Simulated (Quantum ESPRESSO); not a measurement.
Input and output of a self-consistent single point for the (001) slab of Ge2Sb2Te5 (cut from a parent of space group no. 164; 9 atoms in the cell) (Quantum ESPRESSO).

Method: LDA (PZ), PSlibrary ultrasoft (LDA) pseudopotentials (plane waves; Quantum ESPRESSO).

```xyz
9
Lattice="4.2648 0.0000 0.0000 -2.1324 3.6935 0.0000 0.0000 0.0000 25.9713" Properties=species:S:1:pos:R:3 pbc="T T T"
Ge     0.0000     0.0000     8.9524
Ge     0.0000     0.0000    14.9911
Sb     0.0000     2.4623     5.0000
Sb     2.1324     1.2311    18.9435
Te     0.0000     0.0000    20.9713
Te     0.0000     2.4623    17.1935
Te     2.1324     1.2311     6.7500
Te     0.0000     2.4623    10.3705
Te     2.1324     1.2311    13.5729
```

Reference input (self-consistent single point, DFT, LDA (PZ), plane waves, PSlibrary ultrasoft (LDA) pseudopotentials): ecutwfc = 40 Ry; ecutrho = 240 Ry; occupations = smearing; smearing = marzari-vanderbilt; degauss = 0.019992 Ry; mixing_mode = local-TF; K_POINTS = automatic 5 5 1 0 0 0; conv_thr = 1e-11 Ry; mixing_beta = 0.4. This run's input differs from it in these lines:

```diff
@@ -17,5 +17,3 @@
  ecutrho = 240
- occupations = 'smearing'
- smearing = 'marzari-vanderbilt'
- degauss = 0.019992
+ occupations = 'tetrahedra'
 /
```

The program printed (abridged):

```
     Self-consistent Calculation

     iteration #  1     ecut=    40.00 Ry     beta= 0.40

---- Real-time Memory Report at c_bands before calling an iterative solver
           603 MiB given to the printing process from OS
           146 MiB allocation reported by mallinfo(arena+hblkhd)
------------------

     total energy              =    -206.82810672 Ry
     estimated scf accuracy    <       1.56164181 Ry

     iteration #  2     ecut=    40.00 Ry     beta= 0.40

---- Real-time Memory Report at c_bands before calling an iterative solver
           675 MiB given to the printing process from OS
   [... lines left out ...]
           707 MiB given to the printing process from OS
           192 MiB allocation reported by mallinfo(arena+hblkhd)
------------------

     negative rho (up, down):  2.514E-06 0.000E+00

     total energy              =    -206.84987587 Ry
     estimated scf accuracy    <          2.8E-11 Ry

     iteration # 29     ecut=    40.00 Ry     beta= 0.40

---- Real-time Memory Report at c_bands before calling an iterative solver
           707 MiB given to the printing process from OS
           192 MiB allocation reported by mallinfo(arena+hblkhd)
------------------

     negative rho (up, down):  2.512E-06 0.000E+00
     End of self-consistent calculation

     the Fermi energy is     2.1595 ev

!    total energy              =    -206.84987587 Ry
     estimated scf accuracy    <          2.6E-12 Ry

     convergence has been achieved in  29 iterations

     negative rho (up, down):  2.512E-06 0.000E+00

     Forces acting on atoms (cartesian axes, Ry/au):

     atom    1 type  1   force =     0.00000000   -0.00000000    0.00723945
     atom    2 type  1   force =     0.00000000   -0.00000000    0.00528931
     atom    3 type  2   force =     0.00000000   -0.00000000    0.03490973
     atom    4 type  2   force =     0.00000000   -0.00000000    0.05316513
     atom    5 type  3   force =     0.00000000    0.00000000   -0.05606004
     atom    6 type  3   force =     0.00000000    0.00000000   -0.01549906
   [... lines left out ...]
     Total force =     0.089188     Total SCF correction =     0.000003
   [... lines left out ...]

     negative rho (up, down):  2.512E-06 0.000E+00
          total   stress  (Ry/bohr**3)                   (kbar)     P=      -37.69
  -0.00026241   0.00000000   0.00000000          -38.60        0.00        0.00
   0.00000000  -0.00026241   0.00000000            0.00      -38.60        0.00
   0.00000000   0.00000000  -0.00024390            0.00        0.00      -35.88

   JOB DONE.
```

The run converged in 29 iterations. Against the reference run the free energy rises by 1.7 meV/atom and the largest force goes from 1.272 to 1.441 eV/Å. The full log also holds: “Warning: too many iterations in bisection”, and warnings that force and stress calculations with tetrahedra are not recommended. Both runs use a single 5×5×1 mesh, whose convergence was not tested, so these shifts may partly reflect k-point error.

The starting cell comes from a database of computed structures (which also holds hypothetical and non-ambient phases and stackings), without a prior relaxation at this level. The slab is cut from that crystal, and its faces are unrelaxed. Spin polarisation is off, though cut faces can carry moments; the slab shows no gap. The cut runs through Sb–Te bonds, not through the weakly bound Te–Te gap where the crystal cleaves easily (that gap lies inside the slab), so one face ends on Sb and the other on Te. No dipole correction was used. Forces in this geometry exceed 1 eV/Å.

Cost on one core of a shared machine: roughly 3 min.
